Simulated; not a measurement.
The reference is BaTe in the rock salt structure (space group Fm-3m, No. 225; a = 6.941 Å). Axes: x, y, z lie along the cube axes.

Method: PBEsol, no spin-orbit coupling.

It is then changed as follows: an isotropic linear strain of +3.00 %; the atoms relax in the strained cell.

Predict the stress tensor and what it implies for the stiffness.

Stress of the strained cell less that of the base (GPa, compression positive):
```
  -2.34    0.00    0.00
   0.00   -2.34    0.00
   0.00    0.00   -2.34
```

Then B = −ΔP/(ΔV/V₀) with ΔV/V₀ = 0.0927 gives secant stiffness values (nonlinear terms included at this strain): B ≈ 25 GPa.

As a check, the harmonic strain energy −½ V₀ Δσ:ε is 27 meV/atom; the computed energy rise is 31 meV/atom.

No phonon test of stability was made.
